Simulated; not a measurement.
## Rh2Ge with two functionals, pressure 15 GPa

Consider Rh2Ge (space group Pnma, No. 62; a = 5.515 Å, b = 4.052 Å, c = 7.653 Å).

(Cell as relaxed with PBE.)

Levels (PAW, earlier PAW set): PBE (420 eV, without spin-orbit coupling); PBEsol (420 eV, no spin-orbit coupling).

Each level relaxes its own structure.

```
base                  PBE    PBEsol
---------------  --------  --------
volume per atom  14.25 Å³  13.69 Å³
band gap             zero      zero
```

One thing is altered: cell and atoms relaxed at a pressure of 15 GPa.

```json
[
 {"quantity": "shortest interatomic distance", "PBE": "2.464 Å", "PBEsol": "2.443 Å"},
 {"quantity": "band gap", "PBE": "zero", "PBEsol": "zero"}
]
```

PBE's shortest interatomic distance lies 0.021 Å above PBEsol's (0.9 %); the two agree on the band gap. Neither level is exact; PBEsol is the comparison here, not a measurement.

Load acts through the strain it causes; cell and atoms are relaxed under it. Whether these cells are dynamically stable was not tested. Competing high-pressure phases were not computed. The final runs are not spin-polarised. Rh2Ge is an intermetallic compound, so a zero gap is what one expects.
